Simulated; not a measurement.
For ZrO₂ (P4₂/nmc, No. 137; high-temperature phase), r²SCAN-D4 (plane waves, PAW) gives:

| Property | Result |
|---|---|
| lattice parameter a | 3.595 Å |
| lattice parameter c | 5.212 Å |
| enthalpy of formation | -3.778 eV/atom |

What does HSE06 (PAW) give for the same quantities?


- lattice constant a: 3.588 Å (shrinks by 0.2 %)
- lattice parameter c: 5.201 Å (decreases by 0.2 %)
- formation enthalpy: -3.567 eV/atom (moves by +0.211 eV/atom)

Changes are worked out from the printed values.

Unless a cell is named, each level is at its own relaxed cell (r²SCAN-D4 11.22, HSE06 11.16 Å³/atom).

Caveats: hybrids on metals are sensitive to the k mesh and can open a false gap (HSE06). The program's density-functional and Hartree–Fock values are scalar-relativistic unless marked +SOC, with PAW data made under PBE.
